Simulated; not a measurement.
Start from LiNbO₃ (space group R3c, No. 161).

```yaml
crystal:
  lattice:
    - [2.59494, 1.49819, 4.67151]
    - [-2.59494, 1.49819, 4.67151]
    - [0.00000, -2.99637, 4.67151]
  atoms:
    - { symbol: Li, position: [0.28074, 0.28074, 0.28074] }
    - { symbol: Li, position: [0.78074, 0.78074, 0.78074] }
    - { symbol: Nb, position: [0.99950, 0.99950, 0.99950] }
    - { symbol: Nb, position: [0.49950, 0.49950, 0.49950] }
    - { symbol: O, position: [0.10960, 0.35709, 0.72016] }
    - { symbol: O, position: [0.72016, 0.10960, 0.35709] }
    - { symbol: O, position: [0.35709, 0.72016, 0.10960] }
    - { symbol: O, position: [0.22016, 0.85709, 0.60960] }
    - { symbol: O, position: [0.85709, 0.60960, 0.22016] }
    - { symbol: O, position: [0.60960, 0.22016, 0.85709] }
```

Cartesian axes are those of the cell as printed.

Level of theory: PBE (PAW; 420 eV plane waves; no spin-orbit coupling).

It is then changed as follows: uniaxial strain ε_xx = +1.50 %, all other strain components held at zero, atoms relaxed at fixed cell.

Q: How does this affect the largest internal atomic displacement?

A: The largest internal atomic displacement comes out as 0.028 Å.

Q: Predict the new energy relative to the base.

A: The energy goes up by 1.3 meV/atom.

Stability against distortions was not tested.
